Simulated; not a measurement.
Start from Na in the bcc (W type) structure (space group Im-3m, No. 229; relaxed with 0.1 eV smearing).

Na is taken in the cubic space group Im-3m (No. 229), the bcc (W type) structure, Pearson symbol cI2. Cell: a = b = c = 4.1735 Å, α = β = γ = 90.00°. Na on 2a has 8 Na at 3.614 Å and 6 Na at 4.173 Å. (Neighbours: up to the widest gap in distance over summed covalent radii, below 1.35, at either atom.)
(The calculation used a cell of 1 atom; values per cell refer to that cell.)

Level of theory: PBEsol, no SOC.

Strains are applied to the cell and any free atomic positions relax.

One change was made to it. Results:

The pressure is nearly the same (0.1 GPa after the change, 0.0 GPa before it; compression positive); the energy stays essentially unchanged.

Problem. Which change produced these results?
(A) isotropic strain +2.50 %
(B) isotropic strain −2.50 %
(C) isotropic strain −0.50 %
(D) isotropic strain +2.00 %

Solution. C, isotropic strain −0.50 %. For comparison, the energy relative to the base in the other runs: isotropic strain +2.50 % gives +4.7 meV/atom; isotropic strain −2.50 % gives +5.3 meV/atom; isotropic strain +2.00 % gives +3.0 meV/atom.

No phonon test of stability was made.
